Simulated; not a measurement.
Al3SiCN3 (model structure, P3m1, No. 156, 8 atoms in the cell) was calculated with HSE06 (plane waves, PAW).

Numerical settings: plane-wave cutoff 460 eV, 9×9×4 k mesh (along the axes of the cell as run), Fermi–Dirac smearing 0.05 eV, scalar-relativistic PAW data made under PBE.

The cell is the one relaxed with PBEsol. Conventional cell: a = 3.1265 Å, b = 3.1265 Å, c = 9.9876 Å, α = 90.00°, β = 90.00°, γ = 120.00°.

```
CELL_PARAMETERS angstrom
      3.12647     0.00000     0.00000
     -1.56323     2.70760     0.00000
      0.00000     0.00000     9.98756
ATOMIC_POSITIONS crystal
  Al 0.66667 0.33333 0.99941
  N  0.66667 0.33333 0.19504
  Al 0.00000 0.00000 0.24534
  N  0.00000 0.00000 0.44049
  Al 0.66667 0.33333 0.49046
  N  0.66667 0.33333 0.68753
  Si 0.00000 0.00000 0.76159
  C  0.00000 0.00000 0.93464
```

Q: List the 22 lowest band energies at Γ above −25 eV (eV, relative to the valence band maximum), grouping those that round alike.

A: At Γ: -20.52, -18.88, -17.72, -14.23, -9.55, -6.37, -6.02, -5.05 (×2), -3.80 (×2), -3.12 (×2), -2.37, 0.00 (×2), 1.40, 3.94, 5.37, 6.68 (×2), 7.38.

Note: PBE has no gap here, and a hybrid on a coarse mesh can open a false one; the run warned that its exchange threshold was loose for the stress; the relaxation could raise the start's symmetry but not lower it, so the cell can be a saddle point; cell and atoms aren't relaxed at this level (largest force component 0.19 eV/Å, pressure -1.9 GPa).

A model structure was made by putting elements into a prototype or built by hand; it is no filed structure, need not be a known phase, and can be a saddle point held by its symmetry.

The program is a first-principles code.
